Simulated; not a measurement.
A structure of (Si)4/(Ge)4 diamond-structure (001) superlattice on Ge off equilibrium:

```xyz
16
Lattice="4.0777 0.0000 0.0000 0.0000 4.0777 0.0000 0.0000 0.0000 22.0182" Properties=species:S:1:pos:R:3 pbc="T T T"
Si     0.0000     0.0000     0.0000
Si     2.0388     0.0000     1.3146
Si     2.0388     2.0388     2.6292
Si     0.0000     2.0388     3.9438
Si     0.0000     0.0000     5.2584
Si     2.0388     0.0000     6.5731
Si     2.0388     2.0388     7.8877
Si     0.0000     2.0388     9.2023
Ge     0.0000     0.0000    10.5784
Ge     2.0388     0.0000    12.0161
Ge     2.0388     2.0388    13.4537
Ge     0.0000     2.0388    14.8914
Ge     0.0000     0.0000    16.3291
Ge     2.0388     0.0000    17.7667
Ge     2.0388     2.0388    19.2044
Ge     0.0000     2.0388    20.6421
```

Calculation: PBE (plane waves to 420 eV, PAW). No spin–orbit coupling. Its k-point mesh 8×8×2, Fermi–Dirac width 0.01 eV.

**Question.** What forces act on the atoms (eV/Å, in the order given), and what is the pressure?

**Answer.** 
| atom | Fx | Fy | Fz |
|---|---|---|---|
| Si1 | 0.000 | 0.000 | 0.020 |
| Si2 | 0.000 | 0.000 | -0.030 |
| Si3 | 0.000 | 0.000 | 0.006 |
| Si4 | 0.000 | 0.000 | 0.002 |
| Si5 | 0.000 | 0.000 | -0.002 |
| Si6 | 0.000 | 0.000 | -0.006 |
| Si7 | 0.000 | 0.000 | 0.030 |
| Si8 | 0.000 | 0.000 | -0.020 |
| Ge9 | 0.000 | 0.000 | -0.054 |
| Ge10 | 0.000 | 0.000 | 0.023 |
| Ge11 | 0.000 | 0.000 | -0.010 |
| Ge12 | 0.000 | 0.000 | -0.003 |
| Ge13 | 0.000 | 0.000 | 0.003 |
| Ge14 | 0.000 | 0.000 | 0.010 |
| Ge15 | 0.000 | 0.000 | -0.023 |
| Ge16 | 0.000 | 0.000 | 0.054 |

Pressure: -2.62 GPa.
